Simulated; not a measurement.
**VAg$_{3}$O$_{4}$ (space group I-42m, No. 121)**

Space group I-42m (No. 121); a = 4.928 Å, b = 4.928 Å, c = 9.734 Å, α = 90.00°, β = 90.00°, γ = 90.00°

```
atom  site  symmetry       x       y       z
----  ----  --------  ------  ------  ------
V       2a      -42m  0.0000  0.0000  0.0000
Ag      4d      -4..  0.0000  0.5000  0.2500
Ag      2b      -42m  0.0000  0.0000  0.5000
O       8i       ..m  0.2029  0.2029  0.1023
```
(The calculation used a cell of 8 atoms; values per cell refer to that cell.)

Computed with PBEsol+U (U_eff on d states: V 3.25 eV) (PAW; 420 eV plane waves; scalar-relativistic without spin-orbit coupling). Γ-centred 10×10×10 mesh, Fermi–Dirac width 0.05 eV.

| Property | Value |
|---|---|
| Volume per atom | 14.78 Å³ |
| Density | 6.16 g/cm³ |
| Band gap | 0.33 eV, indirect, S₀–Γ (29 % along) → Γ |
| Electron mass | 0.60 mₑ along c, 0.64 mₑ across |
| Lowest conduction-band minima above the VBM | Γ 0.33 eV |
| Total energy | -3461.243 eV/atom (σ→0; compares only within this code and set-up) |

Masses are band curvatures over ±0.01 Å⁻¹ around the edge. Stability against distortions was not tested. Seeded moments were not kept for the base. The final runs are not spin-polarised. The U values are a database's picks, fitted on other projectors than the ortho-atomic ones used here.
